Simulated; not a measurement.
Start from LiNbO3 (space group R3c, No. 161).

```yaml
crystal:
  lattice:
    - [2.56733, 1.48225, 4.60804]
    - [-2.56733, 1.48225, 4.60804]
    - [0.00000, -2.96450, 4.60804]
  atoms:
    - { symbol: Li, position: [0.28078, 0.28078, 0.28078] }
    - { symbol: Li, position: [0.78078, 0.78078, 0.78078] }
    - { symbol: Nb, position: [0.99839, 0.99839, 0.99839] }
    - { symbol: Nb, position: [0.49839, 0.49839, 0.49839] }
    - { symbol: O, position: [0.10932, 0.35998, 0.71863] }
    - { symbol: O, position: [0.71863, 0.10932, 0.35998] }
    - { symbol: O, position: [0.35998, 0.71863, 0.10932] }
    - { symbol: O, position: [0.21863, 0.85998, 0.60932] }
    - { symbol: O, position: [0.85998, 0.60932, 0.21863] }
    - { symbol: O, position: [0.60932, 0.21863, 0.85998] }
```

Cartesian axes are those of the cell as printed.

Method: PBEsol (PAW, no SOC).

One thing is altered: uniaxial strain ε_xx = −1.50 %, all other strain components held at zero; the atoms relax in the strained cell.

Predict the stress tensor and what it implies for the stiffness.

Stress of the strained cell less that of the base (GPa, compression positive):
```
   3.11    0.00    0.00
   0.00    0.98    0.13
   0.00    0.13    1.10
```

Then −Δσ_ii/ε with ε = -0.0150 gives secant stiffness values (nonlinear terms included at this strain): C11 ≈ 207 GPa, C12 ≈ 65 GPa and C13 ≈ 74 GPa.

No phonon test of stability was made.
